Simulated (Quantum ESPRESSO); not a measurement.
Quantum ESPRESSO run on VPt₂ (P1, 3 atoms in the cell): self-consistent single point.

Computed with LDA (PZ), GBRV 1.5 ultrasoft (LDA) pseudopotentials (plane waves; Quantum ESPRESSO 7.5).

The change in words: lattice scaled by 0.98. Reference geometry:
```xyz
3
Lattice="-1.3611 1.9024 4.1845 1.3611 -1.9024 4.1845 1.3611 1.9024 -4.1845" Properties=species:S:1:pos:R:3 pbc="T T T"
V      0.0358    -0.0102    -0.0157
Pt    -0.0476     0.0602     5.5521
Pt     0.0118    -0.0500     2.8326
```

Reference input (self-consistent single point, DFT, LDA (PZ), plane waves, GBRV 1.5 ultrasoft (LDA) pseudopotentials): ecutwfc = 50 Ry; ecutrho = 400 Ry; occupations = smearing; smearing = gaussian; degauss = 0.0099958 Ry; potentials = {V: v_lda_v1.4.uspp.F.UPF, Pt: pt_lda_v1.4.uspp.F.UPF}; K_POINTS = automatic 5 7 8 0 0 0; conv_thr = 1e-10 Ry. This run's input differs from it in these lines:

```diff
@@ -25,5 +25,5 @@
 ATOMIC_POSITIONS {angstrom}
-V     0.03577405   -0.01019494   -0.01569619
-Pt   -0.04758032    0.06017466    5.55213728
-Pt    0.01180763   -0.04997782    2.83262472
+V     0.03505858   -0.00999104   -0.01538227
+Pt   -0.04662872    0.05897116    5.44109414
+Pt    0.01157148   -0.04897826    2.77597203
 K_POINTS {automatic}
@@ -31,5 +31,5 @@
 CELL_PARAMETERS {angstrom}
-  -1.36111000     1.90239500     4.18453500
-   1.36111000    -1.90239500     4.18453500
-   1.36111000     1.90239500    -4.18453500
+  -1.33388800     1.86434700     4.10084400
+   1.33388800    -1.86434700     4.10084400
+   1.33388800     1.86434700    -4.10084400
```

Log, with long lists cut:

```
     Self-consistent Calculation

     iteration #  1     ecut=    50.00 Ry     beta= 0.70

     negative rho (up, down):  3.235E-01 0.000E+00

     total energy              =    -563.19995748 Ry
     estimated scf accuracy    <       5.37074425 Ry

     iteration #  2     ecut=    50.00 Ry     beta= 0.70

     negative rho (up, down):  3.363E-01 0.000E+00

     total energy              =    -565.83232368 Ry
     estimated scf accuracy    <      20.30765130 Ry

     iteration #  3     ecut=    50.00 Ry     beta= 0.70

     negative rho (up, down):  3.406E-01 0.000E+00

     total energy              =    -566.17809099 Ry
     estimated scf accuracy    <       2.79829877 Ry

   [... 11 blocks of this kind left out ...]

     iteration # 15     ecut=    50.00 Ry     beta= 0.70

     negative rho (up, down):  3.407E-01 0.000E+00

     total energy              =    -566.81343813 Ry
     estimated scf accuracy    <          1.2E-09 Ry

     iteration # 16     ecut=    50.00 Ry     beta= 0.70

     negative rho (up, down):  3.407E-01 0.000E+00
     End of self-consistent calculation

     Number of k-points >= 100: set verbosity='high' to print the bands.

     the Fermi energy is    22.5678 ev

!    total energy              =    -566.81343813 Ry
     estimated scf accuracy    <          6.3E-11 Ry
     smearing contrib. (-TS)   =      -0.00143724 Ry
     internal energy E=F+TS    =    -566.81200089 Ry

     convergence has been achieved in  16 iterations

     negative rho (up, down):  3.407E-01 0.000E+00

     Forces acting on atoms (cartesian axes, Ry/au):

     atom    1 type  1   force =    -0.01215413    0.00491142    0.00482348
     atom    2 type  2   force =     0.01857294   -0.04738686   -0.02537892
     atom    3 type  2   force =    -0.00641881    0.04247544    0.02055544

     Total force =     0.075482     Total SCF correction =     0.000017

     negative rho (up, down):  3.407E-01 0.000E+00
          total   stress  (Ry/bohr**3)                   (kbar)     P=       74.72
   0.00053894  -0.00006847  -0.00003807           79.28      -10.07       -5.60
  -0.00006847   0.00063891   0.00018856          -10.07       93.99       27.74
  -0.00003807   0.00018856   0.00034589           -5.60       27.74       50.88

   JOB DONE.
```

The run converged in 16 iterations. Against the reference run the free energy drops by 8.6 meV/atom, the pressure goes from -9.96 to 7.47 GPa and the largest force goes from 1.144 to 1.462 eV/Å.

The starting cell comes from a database of computed structures (which also holds hypothetical and non-ambient phases and stackings), without a prior relaxation at this level. Its atoms were displaced at random from the sites of space group no. 71. For this run, on top of that: lattice scaled by 0.98. Spin polarisation is off. With a pressure of about 7 GPa the cell is away from its equilibrium volume at this level. Forces in this geometry exceed 1 eV/Å.

Cost on one core of a shared machine: roughly 5 min.
